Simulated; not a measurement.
# A constructed model of the (0001) surface of hcp Co, ferromagnetic, from a spin-polarised start, a pseudomorphic layer of Mn in the other hollow (bottom of the slab: a bare face, its two planes held)

All values below come from PBE (plane waves to 420 eV, PAW).

Slab: 7 atoms, 12.4 Å thick at the start with caps and adatoms (thin: gaps and levels are the slab's own); k 17x17x1, smearing 0.1 eV, dipole-corrected; 2 atoms held, the rest relaxed; symmetry of the start imposed; spin-polarised, with the Mn moment started against those of Co and still opposed to them at the end; orders that need a larger cell were not tried, no spin-orbit, no U. In PBE it lies 0.05 eV a 1x1 cell over the lowest computed structure of the same composition (a pseudomorphic layer of Mn in the host's stacking, spin-polarised start).

| Property | Result |
|---|---|
| work function of the top face | 5.24 eV |
| energy released by relaxation | 0.26 eV |
| magnetic moment of the cell | 8.40 μB |
| cost | roughly 6 core-minutes |
